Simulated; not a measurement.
CsPbCl3, element substitutions

Consider CsPbCl₃ in the cubic perovskite structure (space group Pm-3m, No. 221; a = 5.619 Å).

Each row replaces one element on all its sites; cell and atoms are relaxed.

Levels (PAW, earlier PAW set): PBEsol (420 eV, without spin-orbit coupling); r2SCAN (500 eV, no spin-orbit coupling).

Pressures by level, all at the geometries relaxed with PBEsol:

| case | PBEsol | r2SCAN |
|---|---|---|
| base | 0.0 GPa | 0.8 GPa |
| Cl → S | 0.0 GPa | [?] |
| Pb → H | 0.0 GPa | [?] |

Q: What belongs in the blanks?

A: 
- Cl → S, r2SCAN: 1.2 GPa
- Pb → H, r2SCAN: 2.3 GPa

Other magnetic orders, which the real material may have, were not ruled out. Single points use the geometry relaxed with PBEsol. Their cutoffs differ, which shifts pressures a little. Whether these cells are dynamically stable was not tested. As relaxed here, CsPbS3 is a hypothetical phase, not in the database extracts checked. Spin-polarised in the final run: PBEsol CsHCl3 and r2SCAN CsHCl3; the other runs are not. An odd electron count without spin: CsPbS3. Many cubic perovskites are stable only at high temperature; tilts and polar distortions were not tested. This is not the structure that CsPbCl3 has at room temperature and ambient pressure.
